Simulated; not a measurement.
Consider a 32-atom cell of (Mg,Al)(Si,Al)N2 started in the beta-NaFeO2 type (Pna2_1) structure, site fractions Mg 0.500, Al 0.500, Si 0.500, Al 0.500, short-range order 0.00 in the first shell of the mixed sites (0 is random, a negative value favours unlike neighbours), space group P1 at the end. Its start:

```xyz
32
Lattice="-5.3893 0.0131 -5.0447 5.3809 0.0091 -5.0359 -0.0017 -6.3360 -5.0263" Properties=species:S:1:pos:R:3 pbc="T T T"
Al     3.1713    -0.7460    -5.0243
Mg    -2.2464    -0.7822    -5.0459
Al     2.2135    -5.5006    -7.6052
Mg    -3.1543    -5.5506    -7.5565
Mg    -0.4575    -3.9361   -12.6375
Al    -0.4852    -3.9432    -7.5788
Al     0.4941    -2.3459    -5.0453
Mg     0.4447    -2.3863   -10.0568
Si     0.4142    -5.5520   -10.0230
Si     0.3882    -5.5185    -5.0385
Al    -0.4360    -0.8043    -2.5538
Al    -0.4021    -0.7636    -7.5801
Al     2.2526    -2.3829    -7.5467
Al    -3.0937    -2.3504    -7.6182
Si     3.0679    -3.9478   -10.0497
Si    -2.2678    -3.9608   -10.0537
N     -2.1963    -0.9086    -3.0204
N     -2.2374    -0.7223    -8.1452
N     -3.3078    -5.2956   -10.7166
N      2.1729    -5.4666   -10.4873
N     -0.5925    -4.1996   -10.5698
N     -0.5361    -4.0128    -5.5929
N      0.4245    -2.3912    -7.9710
N      0.5382    -2.2780    -3.1825
N      3.0077    -3.9536    -8.3043
N     -2.2110    -3.8795    -8.3165
N      2.3658    -2.4420    -5.5893
N     -3.0123    -2.5811    -5.7548
N      4.9526    -0.5869    -5.6877
N     -0.2191    -0.6996    -5.6640
N      0.4077    -5.5180    -8.2337
N      0.3794    -5.6136   -13.4207
```

Values marked by level come from PBE (plane waves to 420 eV, PAW); HSE06 (plane waves to 420 eV, PAW). Geometries and values that name no level are of the first. No spin–orbit coupling; PBE gaps are too small against experiment. Its k-point mesh 4×4×4, Fermi–Dirac width 0.01 eV. HSE06 ran on meshes of its own (3×3×3); its edges and gaps are taken over the mesh and over extra points off it, mostly where PBE has its edges.

Question: Predict the alloy's volume, bond lengths and gap.

Answer: The volume per atom comes out as 10.77 Å³, the Al–N bonds comes out as 1.912 Å on average, from 1.818 to 2.063 (32) and the Mg–N bonds is 2.073 Å on average, from 1.988 to 2.197 (16). The N–Si bonds is 1.782 Å on average, from 1.702 to 1.861 (16). The PBE gap over the mesh and a search of the zone is 3.61 eV and the HSE06 gap (3×3×3 mesh) is 4.95 eV.
